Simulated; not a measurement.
**TiC: element substitutions**

Take TiC in the rock salt structure (space group Fm-3m, No. 225) as the base.

Space group Fm-3m (No. 225); a = 4.328 Å, b = 4.328 Å, c = 4.328 Å, α = 90.00°, β = 90.00°, γ = 90.00°

```
atom  site  symmetry       x       y       z
----  ----  --------  ------  ------  ------
C       4a      m-3m  0.0000  0.0000  0.0000
Ti      4b      m-3m  0.5000  0.5000  0.5000
```
(The calculation used a cell of 2 atoms; values per cell refer to that cell.)

Each row replaces one element on all its sites; cell and atoms are relaxed.

The values are results of an electronic-structure code, r2SCAN, PAW, cutoff 500 eV, without spin-orbit coupling, not measurements.

Candidates:
(a) Ti → Hf
(b) C → O
(c) C → Pb
(d) C → Ge

Base values:

- Density = 4.91 g/cm³

Q: Order them by density, highest first.

A: (a) Ti → Hf (12.66 g/cm³), (c) C → Pb (9.21 g/cm³), (d) C → Ge (5.78 g/cm³), (b) C → O (5.50 g/cm³)

Swap products start from the parent's structure and symmetry; they can be hypothetical, and stability was not tested. No Hubbard U is applied, and the spin state is the run's own (TiO without spin polarisation); real TiO is a metal with many vacancies on both sites, which lower its density and are left out here. Run without spin polarisation: HfC, TiC, TiPb and TiGe.
